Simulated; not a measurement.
Base system: BN in the zinc blende structure (space group F-43m, No. 216).

```
BN
1.0
    0.00000     1.80256     1.80256
    1.80256     0.00000     1.80256
    1.80256     1.80256     0.00000
N B
1 1
Direct
  0.75000   0.75000   0.75000
  0.00000   0.00000   0.00000
```

Cartesian axes are those of the cell as printed.

The values are results of plane-wave PAW DFT at the PBEsol level (unnamed code 420 eV), no spin-orbit coupling, earlier PAW set, not measurements.

Free-standing slabs (2 atom(s) a layer) normal to [110] with 15 Å of vacuum; in-plane cell held at bulk.

One change was made to it. Results:

| quantity | base | after |
|---|---|---|
| gap character | – | indirect, U → X |
| smallest direct gap | 8.80 eV | 2.51 eV |
| band gap | 4.29 eV | 2.14 eV |

### Question
Name the change that was made.
(A) 1 layer
(B) 2 layers
(C) 3 layers
(D) 5 layers

### Answer
D, 5 layers. For comparison, the band gap in the other runs: 3 layers gives 0.39 eV; 2 layers gives 4.34 eV; 1 layer gives 2.96 eV. The thinnest two did not stay zinc blende-like when their atoms relaxed: 2 layers became a buckled sheet in which every atom has three neighbours, and 1 layer became separate straight B–N chains.

Stability against distortions was not tested. Labels are those of the standard path for the cell's own space group.
